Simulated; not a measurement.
Take BAs in the zinc blende structure (space group F-43m, No. 216; a = 4.809 Å) as the base. Axes: x, y, z lie along the cube axes.

Level of theory: PBE (PAW; 420 eV plane waves; scalar-relativistic without spin-orbit coupling).

Before the change:

```
Quantity                             Value
---------------------  -------------------
Valence-band top at Γ  0.00, 0.00, 0.00 eV
Smallest direct gap                3.26 eV
```

The change: biaxial strain −2.50 %, plane normal [111], relaxed out of plane (Cartesian); in-plane vectors clamped, the third vector and the atoms free.

Question: What does the calculation give for the ratio −ε⊥/ε∥, valence-band top at Γ and smallest direct gap after the change?

Answer: The ratio −ε⊥/ε∥ is 0.23; the valence-band top at Γ (three highest levels, from the VBM) changes from 0.00, 0.00, 0.00 eV to 0.00, 0.00, -0.29 eV; the smallest direct gap decreases by 0.452 eV, from 3.26 eV to 2.80 eV.

Whether these cells are dynamically stable was not tested.
